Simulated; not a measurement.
**MgTe, pressure series**

Start from MgTe in the wurtzite structure (space group P6_3mc, No. 186).

```yaml
crystal:
  lattice:
    - [4.57668, 0.00000, 0.00000]
    - [-2.28834, 3.96352, 0.00000]
    - [0.00000, 0.00000, 7.45639]
  atoms:
    - { symbol: Mg, position: [0.66667, 0.33333, 0.00067] }
    - { symbol: Mg, position: [0.33333, 0.66667, 0.50067] }
    - { symbol: Te, position: [0.66667, 0.33333, 0.62453] }
    - { symbol: Te, position: [0.33333, 0.66667, 0.12453] }
```

Cell and atoms are relaxed at each pressure.

The values are results of r2SCAN, PAW, 500 eV (no SOC), not measurements.

Notes on the quantities. band gap: an upper bound: an edge found on the path is not a true extremum; the base alone.

```tsv
change	band gap	volume per atom
base	3.16 eV	33.81 Å³
pressure 4.2 GPa	3.59 eV	30.82 Å³
pressure 9 GPa	3.58 eV	28.52 Å³
pressure 18 GPa	3.33 eV	25.68 Å³
pressure 30 GPa	2.18 eV	23.04 Å³
pressure 45 GPa	0.83 eV	20.68 Å³
pressure 60 GPa	zero	18.95 Å³
```

A case with no gap was solved on a k-mesh chosen for an insulator, which is coarse for it. From pressure 45 GPa on, the axis ratios lie over 15 % from the base's, so the cell there is far from its starting form. With Te present, leaving out spin-orbit coupling can change the band edges. Load acts through the strain it causes; cell and atoms are relaxed under it. No phonon test of stability was made. Tetrahedral semiconductors of this kind turn to denser phases somewhere between about 1 and 50 GPa; those were not computed, so compressed cells here can lie past the real transition. The final runs are not spin-polarised. The zero or small gap of MgTe under pressure 60 GPa can change with the level of theory.
